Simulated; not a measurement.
Surface energy of the (110) surface of tetragonal CuAl2 in its 1x1 cell (cut with top plane Al, bottom plane 2 Al), outermost plane spacing 0.78 Å in the ideal cut, worked from total energies, which count from the potentials' own zero.

Level of theory: PBE (plane waves to 420 eV, PAW).

Set-up: 18 atoms, Al12Cu6, 11.5 Å thick at the start; mesh 9x9x1; 0.1 eV smearing; dipole correction on; all atoms relaxed; start symmetry kept, larger cells not searched; no spin, no spin-orbit, no U.

| quantity | value |
|---|---|
| slab, Al12Cu6 | -46201.2188 eV |
| bulk cell, Al4Cu2, on the slab's in-plane mesh | -15401.3323 eV |
| area of one face | 20.897 Å² |

**Question.** What surface energy follows, as the mean over the slab's two faces?

**Answer.** the slab holds N = 3 bulk cells, so E(slab) − N·E(bulk) = 2.778 eV. Divided by 2A = 41.79 Å² this is 66.5 meV/Å², and with 1 eV/Å² = 16.02 J/m², γ = 1.07 J/m².
